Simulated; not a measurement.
A structure of BN 3C slid on a glide plane off equilibrium:

```
CELL_PARAMETERS angstrom
      2.56305     0.00000     0.00000
     -1.28153     2.21967     0.00000
      0.00000     1.18382    12.55633
ATOMIC_POSITIONS crystal
  B  0.00000 0.00000 0.00000
  N  0.96667 0.93333 0.12500
  B  0.28889 0.57778 0.16667
  N  0.25556 0.51111 0.29167
  B  0.57778 0.15556 0.33333
  N  0.54445 0.08889 0.45833
  B  0.86667 0.73333 0.50000
  N  0.83333 0.66667 0.62500
  B  0.15556 0.31111 0.66667
  N  0.12222 0.24445 0.79167
  B  0.44445 0.88889 0.83333
  N  0.41111 0.82222 0.95833
```

Level of theory: PBE (plane waves to 420 eV, PAW). No spin–orbit coupling. Its k-point mesh 9×9×2, Fermi–Dirac width 0.01 eV.

Problem. What forces act on the atoms (eV/Å, in the order given)?

Solution. 
```json
[
 {"atom": "B1", "Fx": "0.000", "Fy": "2.802", "Fz": "1.649"},
 {"atom": "N2", "Fx": "0.000", "Fy": "0.105", "Fz": "0.094"},
 {"atom": "B3", "Fx": "0.000", "Fy": "0.081", "Fz": "0.130"},
 {"atom": "N4", "Fx": "0.000", "Fy": "0.001", "Fz": "-0.032"},
 {"atom": "B5", "Fx": "0.000", "Fy": "0.000", "Fz": "0.025"},
 {"atom": "N6", "Fx": "0.000", "Fy": "0.000", "Fz": "-0.018"},
 {"atom": "B7", "Fx": "0.000", "Fy": "-0.001", "Fz": "0.018"},
 {"atom": "N8", "Fx": "0.000", "Fy": "-0.002", "Fz": "-0.016"},
 {"atom": "B9", "Fx": "0.000", "Fy": "-0.016", "Fz": "0.008"},
 {"atom": "N10", "Fx": "0.000", "Fy": "-0.064", "Fz": "-0.199"},
 {"atom": "B11", "Fx": "0.000", "Fy": "-0.104", "Fz": "-0.048"},
 {"atom": "N12", "Fx": "0.000", "Fy": "-2.801", "Fz": "-1.610"}
]
```
